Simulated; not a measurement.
**Response to strain in ZnS**

The parent structure is ZnS in the zinc blende structure (space group F-43m, No. 216; a = 5.389 Å). Axes: x, y, z lie along the cube axes.

Strains are applied to the cell and any free atomic positions relax; under biaxial strain the out-of-plane vector relaxes too.

Method: Kohn–Sham DFT with the r2SCAN functional, run with PAW and 500 eV plane waves, no spin-orbit coupling.

Candidates:
(a) biaxial strain +1.50 %, plane normal [001], relaxed out of plane
(b) biaxial strain +0.50 %, plane normal [001], relaxed out of plane
(c) biaxial strain +2.00 %, plane normal [001], relaxed out of plane
(d) biaxial strain +2.50 %, plane normal [001], relaxed out of plane

Notes on the quantities. energy relative to the base: free energy F.

**Question.** Order them by energy relative to the base, highest first.

**Answer.** (d) biaxial strain +2.50 %, plane normal [001], relaxed out of plane (+6.9 meV/atom), (c) biaxial strain +2.00 %, plane normal [001], relaxed out of plane (+4.4 meV/atom), (a) biaxial strain +1.50 %, plane normal [001], relaxed out of plane (+2.5 meV/atom), (b) biaxial strain +0.50 %, plane normal [001], relaxed out of plane (+0.3 meV/atom)

Stability against distortions was not tested.
